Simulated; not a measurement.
Base system: B (space group Cmce, No. 64; a = 2.925 Å, b = 5.306 Å, c = 3.249 Å), a hypothetical α-Ga-type cell with four atoms in the primitive cell, not the icosahedral boron found at ambient pressure.

All numbers come from DFT with PBEsol, PAW potentials and a 420 eV plane-wave cutoff, without spin-orbit coupling.

Base values:

- Pressure = 0.0 GPa

It is then changed as follows: an isotropic linear strain of −2.16 %; the atoms relax in the strained cell.

Question: What happens to the energy relative to the base?

Answer: The energy rises by 24 meV/atom.

Question: Estimate the effect on the pressure.

Answer: The pressure goes from zero to 19.8 GPa.

Question: Predict the new largest internal atomic displacement.

Answer: The largest internal atomic displacement comes out as 0.003 Å.

No symmetry-breaking start was tried, so stability is untested.
